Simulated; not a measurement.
Start from VO2 in the rutile structure (space group P4_2/mnm, No. 136; ferromagnetic).

```cif
data_O4V2
_chemical_formula_sum 'V2 O4'
_space_group_name_H-M_alt 'P42/mnm'
_space_group_IT_number 136
_space_group_name_Hall '-P 4n 2n'
_cell_length_a 4.54029
_cell_length_b 4.54029
_cell_length_c 2.83027
_cell_angle_alpha 90.000
_cell_angle_beta 90.000
_cell_angle_gamma 90.000
loop_
_atom_site_label
_atom_site_type_symbol
_atom_site_symmetry_multiplicity
_atom_site_Wyckoff_symbol
_atom_site_fract_x
_atom_site_fract_y
_atom_site_fract_z
_atom_site_occupancy
V1 V 2 a 0.00000 0.00000 0.00000 1
O1 O 4 f 0.30031 0.30031 0.00000 1
```

The other end (x = 1) is CrO2 in the rutile structure (space group P4_2/mnm, No. 136; ferromagnetic): 9.41 Å³/atom, gap zero.

Computed with plane-wave PAW DFT at the r2SCAN level (unnamed code 500 eV), no spin-orbit coupling.

Base values:

Largest site moment: 0.89 μB
Shortest interatomic distance: 1.910 Å

Modification: a fraction x = 0.5 of the V sites is given to Cr, ordered in a cell of 12 atoms (starting symmetry Pmn2_1) and fully relaxed.

Starting cell:

```yaml
crystal:
  lattice:
    - [0.00000, 0.00000, -2.81509]
    - [-4.51593, 0.00000, 0.00000]
    - [0.00000, 9.03186, 0.00000]
  atoms:
    - { symbol: V, position: [0.00000, 0.00000, 0.00000] }
    - { symbol: Cr, position: [0.00000, 0.00000, 0.50000] }
    - { symbol: Cr, position: [0.50000, 0.50000, 0.25000] }
    - { symbol: V, position: [0.50000, 0.50000, 0.75000] }
    - { symbol: O, position: [0.00000, 0.69969, 0.15015] }
    - { symbol: O, position: [0.00000, 0.69969, 0.65015] }
    - { symbol: O, position: [0.50000, 0.19969, 0.09985] }
    - { symbol: O, position: [0.50000, 0.19969, 0.59985] }
    - { symbol: O, position: [0.50000, 0.80031, 0.40015] }
    - { symbol: O, position: [0.50000, 0.80031, 0.90015] }
    - { symbol: O, position: [0.00000, 0.30031, 0.34985] }
    - { symbol: O, position: [0.00000, 0.30031, 0.84985] }
```

Task: What does the calculation give for the largest site moment after the change?

Result: The largest site moment rises by 1.16 μB to 2.05 μB.

Task: What happens to the mixing energy?

Result: The mixing energy comes out as -0.03 eV/atom (to 0.01 eV only: unlike meshes or grids).

Task: Estimate the effect on the shortest interatomic distance.

Result: The shortest interatomic distance decreases by 0.1344 Å, from 1.910 Å to 1.775 Å.

These are small ordered cells, not random alloys; other orderings at the same x differ. Stability against distortions was not tested. No Hubbard U is applied and the magnetic state is the run's own (VCrO4 ferromagnetic; CrO2 ferromagnetic); other magnetic orders, such as V moments antiparallel to Cr in the same cell, were not tried and can change the moments, the mixing energy and the gap.
